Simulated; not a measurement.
Base system: Pt in the fcc (Cu type) structure (space group Fm-3m, No. 225; a = 3.972 Å; relaxed with 0.1 eV smearing). Axes: x, y, z lie along the cube axes.

Method: PBE (plane waves to 420 eV, PAW, spin-orbit coupling left out), earlier PAW set.

Base values:

| Item | Value |
|---|---|
| Volume per atom | 15.66 Å³ |
| Pressure | 0.0 GPa |

It is then changed as follows: biaxial strain −4.58 %, plane normal [001], relaxed out of plane (Cartesian); in-plane vectors clamped, the third vector and the atoms free.

Task: Predict the new volume per atom.

Result: The volume per atom falls by 0.47 Å³, from 15.66 Å³ to 15.19 Å³.

Task: Estimate the effect on the energy relative to the base.

Result: The energy rises by 60 meV/atom.

Task: Predict the new pressure.

Result: The pressure (mean of the normal stresses, compression positive) goes from zero to 9.9 GPa.

No phonon test of stability was made. All final runs are without spin polarisation.

The program is a first-principles code.
